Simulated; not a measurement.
## Cubic perovskite CsCaF₃: cohesive energy by level of theory

No measured value is used here.

```
level (code)     value (eV/atom)  cell (Å³/atom)
---------------  ---------------  --------------
LDA                5.35           17.12
PBE                4.68           19.22
PBEsol             4.88           18.15
r²SCAN             4.82           18.43
HSE06        (withheld)           18.79
```

Q: Complete the blanks.

A: 
- HSE06, value (eV/atom): 4.55

Density-functional levels without +SOC have no spin–orbit coupling, which shifts binding energies of heavy elements. LDA, PBE, PBEsol, r²SCAN, HSE06: the relaxation could not lower the start's symmetry, so the cell can be a saddle point above a distorted one. Each level is taken at its own relaxed cell. Cutoffs and k meshes differ between the levels. The program's density-functional and Hartree–Fock values are scalar-relativistic unless marked +SOC, with PAW data made under PBE.
